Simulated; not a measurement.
## A self-consistent single point of LuTl3 (Pm-3m, 4 atoms in the cell) with the unnamed code

Method of the run: PBEsol, PAW files made with PBE (plane waves; the unnamed code).

The input file:

Unnamed-code input:
```yaml
crystal:
  lattice:
    - [4.702044, 0.000000, 0.000000]
    - [0.000000, 4.702044, 0.000000]
    - [0.000000, 0.000000, 4.702044]
  atoms:
    - { symbol: Lu, position_ang: [0.000000, 0.000000, 0.000000] }
    - { symbol: Tl, position_ang: [0.000000, 2.351022, 2.351022] }
    - { symbol: Tl, position_ang: [2.351022, 0.000000, 2.351022] }
    - { symbol: Tl, position_ang: [2.351022, 2.351022, 0.000000] }
basis:
  ecutwfc: 420.0 eV
kpoints:
  mp_grid:
    grid: [5, 5, 5]
hamiltonian:
  xc: pbesol
  pseudopotentials:
    paw: { folder: ./paw }
    kind: paw
scf:
  occupations:
    method: fermi_dirac
    width: 0.1 eV
output:
  forces: true
  eigenvalues: true
  stress: true
```

Log, with long lists cut:

```
Pseudopotentials: kind: paw
Pseudopotential: Lu, paw, valence charge 25
Pseudopotential: Tl, paw, valence charge 13
Crystal: 4 atoms, lattice volume = 103.959 Å³
Basis set: ecut = 420 eV, 2007 PW (Γ), exchange–correlation on 64×64×64 points (8 copies of the dense FFT grid, shifted against one another)
Bands: 39, of which v1, the nominal top of the filled ones, is band 32 counted from 1 (31 counted from 0)
Symmetry: 48 space group operations
Space group: Pm-3m (ITA 221), of the structure as read, at distance tolerance 4.7e-5 Å
k-points: 10 of 125
PAW frozen core: Lu, regenerated for the run's functional, and the local potential with it
PAW frozen core: Tl, regenerated for the run's functional, and the local potential with it
Initial density: superposition of atomic densities (chi_scale 0.1, normalization cell, long waves kept (reshape's long-wave potential 0.00 eV rms))
Initial wavefunctions: pseudopotential atomic-orbital guess
Eigensolver: davidson
Functional: x = pbesol(κ = 0.804, μ = 0.12345679012345678), c = pbesol(β = 0.046)
SCF iter   1: F=—  HF=-48506.741000 eV  |F-HF|=—  |Δ(HF+E_count)|=         —  Δρ=3.65e-2  dr2=2.69e0  ethr=3.10e-3  ⟨swp⟩=7.1  Hψ=1626  notcnv=0
all-band conjugate gradients solve this SCF's bands
preconditioner: auto → Kerker (q_TF=auto, 2.516 Å⁻¹)
SCF iter   2: F=—  HF=-48506.158535 eV  |F-HF|=—  |Δ(HF+E_count)|=   5.82e-1  Δρ=1.65e-2  dr2=5.97e-1  ethr=3.10e-3  ⟨swp⟩=4.1  Hψ=913  notcnv=0
SCF iter   3: F=—  HF=-48506.085228 eV  |F-HF|=—  |Δ(HF+E_count)|=   7.33e-2  Δρ=1.19e-2  dr2=1.74e-1  ethr=9.33e-4  ⟨swp⟩=3.1  Hψ=1001  notcnv=0
SCF iter   4: F=—  HF=-48505.951284 eV  |F-HF|=—  |Δ(HF+E_count)|=   1.34e-1  Δρ=3.96e-3  dr2=1.97e-2  ethr=2.71e-4  ⟨swp⟩=3.0  Hψ=1140  notcnv=0  defer=1
SCF iter   5: F=—  HF=-48505.950515 eV  |F-HF|=—  |Δ(HF+E_count)|=   7.70e-4  Δρ=1.76e-3  dr2=3.36e-3  ethr=3.08e-5  ⟨swp⟩=2.7  Hψ=791  notcnv=0  defer=1
SCF iter   6: F=—  HF=-48505.949280 eV  |F-HF|=—  |Δ(HF+E_count)|=   1.23e-3  Δρ=5.72e-4  dr2=2.70e-4  ethr=5.25e-6  ⟨swp⟩=2.4  Hψ=724  notcnv=0  defer=1
SCF iter   7: F=—  HF=-48505.949417 eV  |F-HF|=—  |Δ(HF+E_count)|=   1.37e-4  Δρ=2.23e-4  dr2=6.86e-5  ethr=4.21e-7  ⟨swp⟩=2.6  Hψ=787  notcnv=0  defer=1
SCF iter   8: F=—  HF=-48505.949364 eV  |F-HF|=—  |Δ(HF+E_count)|=   5.29e-5  Δρ=7.13e-5  dr2=7.08e-6  ethr=1.07e-7  ⟨swp⟩=2.0  Hψ=711  notcnv=0  defer=1
SCF iter   9: F=—  HF=-48505.949360 eV  |F-HF|=—  |Δ(HF+E_count)|=   4.26e-6  Δρ=8.85e-6  dr2=1.38e-7  ethr=1.11e-8  ⟨swp⟩=2.7  Hψ=810  notcnv=0  defer=1
SCF iter  10: F=-48505.949360 eV  HF=-48505.949360 eV  |F-HF|=1.14e-8  |Δ(HF+E_count)|=   1.01e-7  Δρ=3.80e-6  dr2=1.59e-8  ethr=1.56e-10  ⟨swp⟩=10.1  Hψ=2537  notcnv=0
SCF 1 converged in 10 iterations: F = -48505.949360 eV  dr2 = 1.59e-8
SCF converged after 10 iterations
Free energy (F): -48505.949360 eV
Harris-Foulkes:  -48505.949360 eV  (|F-HF|=1.14e-8)
Internal energy: -48505.872355 eV  (E = F + TS)
E sigma→0 (E₀):  -48505.910857 eV
Entropy (-TS):   -0.077005 eV (-19.251 meV/atom)
Fermi energy:    12.788852 eV
--- Per-component energies (eV) ---
  E_band       = 73.326596
  E_kinetic    = 1219.663568
  E_local      = -9537.791102  (includes V_loc(G=0)·N_el)
  E_nonlocal   = 1634.089253
  E_hartree    = 3914.003421
  E_xc         = -759.420244
  E_vxc        = -622.831872  (∫ρ·V_xc dr)
  E_paw        = -37415.967977  (= ΣΔE_a)
  E_vpaw       = -447.814400  (= ΣTr[D̂ρ^β])
  E_aug_tail   = -0.000143  (compensation charges beyond the density's cutoff)
  E_ewald      = -7561.756013
  E_core_change = 1.306883  (= ΣΔE_core)
  E_smearing   = -0.077005  (= −TS)
  E_closure    = 0.000000  (closes the sum)
  Σ components = -48505.949360   (vs F -48505.949360, Δ=0.00e0)
--- Forces (eV/Å), atoms counted from 1 ---
  atom   1  Lu    -0.00000000    -0.00000000    -0.00000000
   [... zero for the other atoms too ...]
  max |Σ_I F_I| component: 2.71e-29 eV/Å
--- Stress (GPa, compression-positive) ---
       -1.796519       0.000000       0.000000
        0.000000      -1.796519       0.000000
        0.000000       0.000000      -1.796519
  P = ⅓ Tr σ = -1.7965 GPa (-17.965 kbar)
  The stress holds the Pulay correction. Without it, at fixed plane waves, as pw.x and ABINIT print it: P = -1.8221 GPa
--- Band table (eV; the first three rows and the last of 10) ---
  k-point 0: bands = ["-44.1450", "-14.7708", "-14.7708", "-14.7708", "0.9008", "0.9388", "0.9388", "0.9388", "1.1665", "1.1665", "1.4962", "1.4962", "1.4962", "1.7115", "1.7115", "1.9186", "2.0037", "2.0037", "2.0037", "2.7217", "7.1237", "7.1237", [...]
  k-point 1: bands = ["-44.1450", "-14.7750", "-14.7709", "-14.7709", "0.9608", "0.9730", "1.0190", "1.0190", "1.1924", "1.2376", "1.4733", "1.5017", "1.5017", "1.6550", "1.7127", "1.8673", "1.8885", "1.8885", "2.0038", "3.0362", "7.1170", "7.1173", [...]
  k-point 2: bands = ["-44.1449", "-14.7818", "-14.7712", "-14.7712", "1.0012", "1.1256", "1.2310", "1.2310", "1.2476", "1.3963", "1.4312", "1.4904", "1.4904", "1.5078", "1.6413", "1.6413", "1.6956", "1.7598", "2.0039", "3.9519", "5.6753", "7.1067", [...]
  k-point 9: bands = ["-44.1448", "-14.7786", "-14.7779", "-14.7779", "1.0587", "1.0872", "1.1308", "1.1308", "1.2690", "1.2690", "1.3278", "1.5009", "1.5695", "1.5695", "1.5822", "1.5822", "1.8556", "1.8556", "1.9334", "6.1708", "7.0570", "7.0570", [...]
```

The run converged in 10 iterations.

The starting cell comes from a database of computed structures (which also holds hypothetical and non-ambient phases and stackings), without a prior relaxation at this level. Its lattice was rescaled by a random factor within 2.5 % of one. Spin-orbit coupling is off. The unnamed code's pressure includes its estimate of the finite-basis (Pulay) stress.
